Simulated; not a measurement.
Step 1 of the relaxation of Al on the In site in zinc-blende InAs, charge 0: positions (Å) and forces (eV/Å). The numbers are results of PBE, PAW (plane waves to 420 eV), not measurements. 2×2×2 shifted k-points, no spin polarisation. The relaxation began from host sites, with small random moves. Other starts of this defect can end lower.

```
64
Lattice="12.3714 0.0000 0.0000 0.0000 0.0000 -12.3714 0.0000 12.3714 0.0000" Properties=species:S:1:pos:R:3:forces:R:3 pbc="T T T"
Al    -0.0256     0.0395    -0.0372    0.1323   -0.0924    0.1270
In     0.0024     3.1013    -3.0910    0.1650    0.0563   -0.1430
In     3.0884     3.0862    -0.0041    0.1876    0.1523   -0.1302
In     3.0917    -0.0066    -3.0868    0.1445    0.1606   -0.1751
As     1.5544     4.6361    -1.5436   -0.0318    0.0707   -0.0293
As     1.5507     1.5391    -4.6424   -0.0179    0.0597    0.0634
As     4.6334     1.5398    -1.5449    0.0642    0.0660   -0.0559
As     4.6304     4.6385    -4.6379    0.0859    0.0366    0.0169
In     0.0055     6.1928    -0.0009    0.0151   -0.0636    0.0119
In    -0.0024     9.2817    -3.1009    0.1002    0.0870    0.1833
In     3.0883     9.2813    -0.0072   -0.0420    0.1204    0.0695
In     3.0972     6.1905    -3.0867   -0.0205   -0.0316   -0.0062
As     1.5671    10.8806    -1.5549   -0.8272    0.0982    0.6013
As     1.5487     7.7350    -4.6311    0.0107   -0.0066   -0.0629
As     4.6355     7.7377    -1.5404    0.0204   -0.0109   -0.0391
As     4.6460    10.8297    -4.6356   -0.0535   -0.0665   -0.0106
In     0.0082    -0.0033    -6.1841   -0.0241   -0.0190    0.0030
In    -0.0002     3.1008    -9.2826    0.0840   -0.1336   -0.1129
In     3.0910     3.0959    -6.1774    0.0083   -0.0507   -0.0473
In     3.0899     0.0068    -9.2734    0.0404   -0.0084   -0.1333
As     1.5526     4.6339    -7.7358   -0.0491    0.0223    0.0485
As     1.5839     1.5608   -10.8695   -0.9151   -0.6471   -0.1421
As     4.6388     1.5531    -7.7381    0.0214   -0.0327    0.0996
As     4.6345     4.6324   -10.8283    0.0340    0.0396    0.0035
In     0.0078     6.1876    -6.1898   -0.0393   -0.0091    0.0089
In     0.0025     9.2750    -9.2706    0.1498   -0.1181    0.0445
In     3.0905     9.2799    -6.1943    0.0318    0.0364    0.0965
In     3.0905     6.1816    -9.2709    0.0818    0.0055   -0.0416
As     1.5508    10.8270    -7.7397   -0.0336   -0.0033    0.0341
As     1.5520     7.7265   -10.8208   -0.0048    0.0530   -0.0049
As     4.6402     7.7336    -7.7233   -0.0151    0.0107   -0.1103
As     4.6461    10.8299   -10.8282   -0.0379   -0.0367    0.0299
In     6.1881     0.0048    -0.0072   -0.0150   -0.0614   -0.0017
In     6.1839     3.0847    -3.0962   -0.0365    0.0574    0.0733
In     9.2725     3.0977     0.0047   -0.0611    0.0346    0.0666
In     9.2745     0.0025    -3.0852    0.1074    0.0060   -0.0154
As     7.7296     4.6453    -1.5402   -0.0038   -0.0540   -0.0984
As     7.7331     1.5458    -4.6303    0.0263    0.0004   -0.0651
As    10.8199     1.6034    -1.5646    0.3919   -0.8184    0.5683
As    10.8249     4.6312    -4.6432    0.0225    0.1205    0.0305
In     6.1835     6.1844    -0.0086   -0.0537   -0.0212    0.0859
In     6.1871     9.2751    -3.0846   -0.0059    0.0298   -0.0535
In     9.2831     9.2713     0.0027   -0.0455    0.0107   -0.0153
In     9.2819     6.1912    -3.0865   -0.0093   -0.0300   -0.0561
As     7.7404    10.8236    -1.5495   -0.0163   -0.0110    0.0813
As     7.7338     7.7405    -4.6420   -0.0107   -0.0817    0.0313
As    10.8267     7.7311    -1.5377    0.0462    0.0291   -0.0849
As    10.8318    10.8238    -4.6335   -0.1004    0.0405   -0.0726
In     6.1912    -0.0008    -6.1786   -0.0184    0.0103   -0.0836
In     6.1905     3.0866    -9.2829   -0.0561    0.0510   -0.0134
In     9.2840     3.0894    -6.1794   -0.0657    0.0025   -0.0540
In     9.2872     0.0023    -9.2776    0.0544   -0.1070   -0.0834
As     7.7242     4.6353    -7.7338    0.0606    0.0036    0.0438
As     7.7247     1.5416   -10.8266    0.1155   -0.0078   -0.0086
As    10.8318     1.5449    -7.7265    0.0141    0.0124   -0.0450
As    10.8262     4.6379   -10.8338   -0.0237    0.0738    0.0664
In     6.1794     6.1909    -6.1894    0.0369   -0.0525    0.0691
In     6.1915     9.2743    -9.2840   -0.0579    0.0204   -0.0034
In     9.2803     9.2728    -6.1924    0.0108    0.0926    0.0615
In     9.2700     6.1875    -9.2806    0.0410   -0.0608   -0.0162
As     7.7348    10.8175    -7.7364    0.0000    0.0681    0.0248
As     7.7284     7.7262   -10.8306   -0.0014    0.0109   -0.0081
As    10.8183     7.7371    -7.7354    0.0615   -0.0921    0.0168
As    10.8472    10.7703   -10.8142    0.3267    0.9783   -0.6380
```

The cell's energy here lies 0.43 eV above the relaxed end, reached after 4 steps.
